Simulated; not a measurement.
A structure of Nb(N,C) alloy cell Nb2CN (rock salt start) off equilibrium:

```yaml
crystal:
  lattice:
    - [0.00000, 4.48939, 4.48939]
    - [4.48939, 0.00000, 4.48939]
    - [4.48939, 4.48939, 0.00000]
  atoms:
    - { symbol: Nb, position: [0.98168, 0.00610, 0.00611] }
    - { symbol: Nb, position: [0.99388, 0.01833, 0.49390] }
    - { symbol: Nb, position: [0.99389, 0.49389, 0.01833] }
    - { symbol: Nb, position: [0.99389, 0.49389, 0.49389] }
    - { symbol: Nb, position: [0.50610, 0.00611, 0.00610] }
    - { symbol: Nb, position: [0.50610, 0.00611, 0.48169] }
    - { symbol: Nb, position: [0.50610, 0.48169, 0.00611] }
    - { symbol: Nb, position: [0.51832, 0.49389, 0.49389] }
    - { symbol: C, position: [0.25000, 0.25000, 0.25000] }
    - { symbol: N, position: [0.25000, 0.25001, 0.74999] }
    - { symbol: N, position: [0.25000, 0.75000, 0.25001] }
    - { symbol: N, position: [0.25001, 0.74999, 0.74998] }
    - { symbol: C, position: [0.75000, 0.25000, 0.25000] }
    - { symbol: C, position: [0.75000, 0.25000, 0.75000] }
    - { symbol: C, position: [0.75000, 0.75000, 0.25000] }
    - { symbol: N, position: [0.75004, 0.74999, 0.74998] }
```

Method: PBE (plane waves to 420 eV, PAW). Spin–orbit coupling is left out; the runs are not spin-polarised. Its k-point mesh 5×5×5, Fermi–Dirac width 0.05 eV.

Question: What forces act on the atoms (eV/Å, in the order given), and what is the pressure?

Answer: 
| atom | Fx | Fy | Fz |
|---|---|---|---|
| Nb1 | -0.069 | 0.069 | 0.069 |
| Nb2 | -0.070 | 0.069 | -0.069 |
| Nb3 | -0.070 | -0.069 | 0.069 |
| Nb4 | 0.069 | 0.069 | 0.069 |
| Nb5 | -0.069 | -0.068 | -0.069 |
| Nb6 | 0.068 | 0.069 | -0.069 |
| Nb7 | 0.068 | -0.068 | 0.069 |
| Nb8 | 0.069 | -0.069 | -0.069 |
| C9 | 0.000 | 0.000 | 0.000 |
| N10 | 0.000 | 0.000 | -0.001 |
| N11 | 0.000 | -0.001 | 0.000 |
| N12 | 0.001 | 0.001 | 0.000 |
| C13 | 0.000 | 0.000 | 0.000 |
| C14 | 0.000 | 0.000 | 0.000 |
| C15 | 0.000 | 0.000 | 0.000 |
| N16 | 0.001 | -0.001 | -0.001 |

Pressure: -4.59 GPa.
